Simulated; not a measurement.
A computed series for YN: response to strain

Base system: YN in the rock salt structure (space group Fm-3m, No. 225; a = 4.856 Å).

Strains are applied to the cell and any free atomic positions relax.

Calculations: PBEsol (plane waves to 420 eV, PAW, spin-orbit coupling left out).

Notes on the quantities. energy relative to the base: free energy F.

| isotropic strain (%) | energy relative to the base (meV/atom) |
|---|---|
| -3 | 68.3 |
| -2.5 | 46.6 |
| -1.5 | 16.2 |
| -1 | 7.1 |
| 0 | 0.0 |
| 1.5 | ? |
| 2 | 25.8 |
| 2.5 | 39.7 |
| 3 | 56.3 |

### Question
Fit ΔE = Aε² + Bε³ (ε in %) to the rows shown and predict the withheld row.

### Answer
Least squares on the printed values gives A = 6.91 and B = -0.22 meV/atom (largest residual 0.1 meV/atom); this predicts 14.8 meV/atom, and the run gives 14.8 meV/atom, in agreement.

The mesh was chosen for an insulator and is coarse for the gapless case. No phonon test of stability was made. The final runs are not spin-polarised.

The program is an electronic-structure code.
